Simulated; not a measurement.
Start of a relaxation of NbN (rock salt start, 40-atom cell) (atoms held on their ideal sites by symmetry, stable or not):

```
CELL_PARAMETERS angstrom
     -4.45247     2.22623    -6.67870
      4.45247     6.67870     2.22623
      4.45247    -6.67870    -2.22623
ATOMIC_POSITIONS crystal
  Nb 0.80000 0.10000 0.70000
  Nb 0.90000 0.55000 0.85000
  Nb 0.50000 0.25000 0.75000
  Nb 0.60000 0.70000 0.90000
  Nb 0.20000 0.40000 0.80000
  Nb 0.30000 0.85000 0.95000
  Nb 0.90000 0.05000 0.35000
  Nb 0.60000 0.20000 0.40000
  Nb 0.70000 0.65000 0.55000
  Nb 0.30000 0.35000 0.45000
  Nb 0.40000 0.80000 0.60000
  Nb 0.00000 0.50000 0.50000
  Nb 0.10000 0.95000 0.65000
  Nb 0.70000 0.15000 0.05000
  Nb 0.80000 0.60000 0.20000
  Nb 0.40000 0.30000 0.10000
  Nb 0.50000 0.75000 0.25000
  Nb 0.00000 0.00000 0.00000
  Nb 0.10000 0.45000 0.15000
  Nb 0.20000 0.90000 0.30000
  N  0.60000 0.45000 0.65000
  N  0.70000 0.90000 0.80000
  N  0.30000 0.60000 0.70000
  N  0.40000 0.05000 0.85000
  N  0.00000 0.75000 0.75000
  N  0.10000 0.20000 0.90000
  N  0.70000 0.40000 0.30000
  N  0.40000 0.55000 0.35000
  N  0.50000 0.00000 0.50000
  N  0.10000 0.70000 0.40000
  N  0.20000 0.15000 0.55000
  N  0.80000 0.85000 0.45000
  N  0.90000 0.30000 0.60000
  N  0.50000 0.50000 0.00000
  N  0.60000 0.95000 0.15000
  N  0.20000 0.65000 0.05000
  N  0.30000 0.10000 0.20000
  N  0.80000 0.35000 0.95000
  N  0.90000 0.80000 0.10000
  N  0.00000 0.25000 0.25000
```

These are PBE (plane waves to 420 eV, PAW) values and carry that method's errors. Spin–orbit coupling is left out; the runs are not spin-polarised. Its k-point mesh 5×5×5, Fermi–Dirac width 0.05 eV.

Held fixed: nothing of the cell; free forces relaxed under 0.03 eV/Å.

Question: What does it relax into, and how much energy is released?

Answer: The energy falls by 0.176 eV, and the end is still rock salt, Fm-3m as at the start within a small tolerance. The cell shrinks and comes out very slightly tetragonal, which the symmetry of this 40-atom cell allows; the atoms stay on their ideal sites, where symmetry leaves no force on them.

```
CELL_PARAMETERS angstrom
     -4.42040     2.21120    -6.63359
      4.42040     6.63359     2.21120
      4.42040    -6.63359    -2.21120
ATOMIC_POSITIONS crystal
  Nb 0.80000 0.10000 0.70000
  Nb 0.90000 0.55000 0.85000
  Nb 0.50000 0.25000 0.75000
  Nb 0.60000 0.70000 0.90000
  Nb 0.20000 0.40000 0.80000
  Nb 0.30000 0.85000 0.95000
  Nb 0.90000 0.05000 0.35000
  Nb 0.60000 0.20000 0.40000
  Nb 0.70000 0.65000 0.55000
  Nb 0.30000 0.35000 0.45000
  Nb 0.40000 0.80000 0.60000
  Nb 0.00000 0.50000 0.50000
  Nb 0.10000 0.95000 0.65000
  Nb 0.70000 0.15000 0.05000
  Nb 0.80000 0.60000 0.20000
  Nb 0.40000 0.30000 0.10000
  Nb 0.50000 0.75000 0.25000
  Nb 0.00000 0.00000 0.00000
  Nb 0.10000 0.45000 0.15000
  Nb 0.20000 0.90000 0.30000
  N  0.60000 0.45000 0.65000
  N  0.70000 0.90000 0.80000
  N  0.30000 0.60000 0.70000
  N  0.40000 0.05000 0.85000
  N  0.00000 0.75000 0.75000
  N  0.10000 0.20000 0.90000
  N  0.70000 0.40000 0.30000
  N  0.40000 0.55000 0.35000
  N  0.50000 0.00000 0.50000
  N  0.10000 0.70000 0.40000
  N  0.20000 0.15000 0.55000
  N  0.80000 0.85000 0.45000
  N  0.90000 0.30000 0.60000
  N  0.50000 0.50000 0.00000
  N  0.60000 0.95000 0.15000
  N  0.20000 0.65000 0.05000
  N  0.30000 0.10000 0.20000
  N  0.80000 0.35000 0.95000
  N  0.90000 0.80000 0.10000
  N  0.00000 0.25000 0.25000
```
